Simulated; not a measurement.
Bond-angle distributions (per cent of the angles at each element, bins of 10°) of a relaxed model of amorphous Si64 at 2.28 g/cm³. These are PBE, scalar-relativistic without spin-orbit coupling (plane waves to 420 eV, PAW) values and carry that method's errors.

Preparation: random packing, a CHGNet melt and quench, and a DFT relaxation. It is the lowest in DFT energy of 2 quenches. It is a model cell: composition and starting density were chosen by hand, and all elements were melted together. No dispersion term was used. Its density started from a set value of 2.28 and ended at 2.28 g/cm³. The simulated quench (nominally 120 K/ps over its main leg) is rapid and tends to freeze in more defects than a deposited or slowly cooled glass has. Values belong to this one cell and scatter from quench to quench. The volume was held where the preparation left it, at a PBE pressure of 0.4 GPa. Stress components on the final sampling reach 2.5 GPa. On a 2×2×2 Γ-centred mesh force components of up to 0.19 eV/Å stay, since the relaxation ran on one k-point at (1/4, 1/4, 1/4).

Neighbours within Si-Si 2.70 Å count as bonded.

```csv
angle (°),at Si
50-60,0
60-70,1
70-80,3
80-90,6
90-100,19
100-110,27
110-120,22
120-130,11
130-140,4
140-150,3
150-160,1
160-170,0
170-180,0
```

They go with these counts of neighbours within the cut-offs, cation contacts included: Si mean 4.1, most often 4.
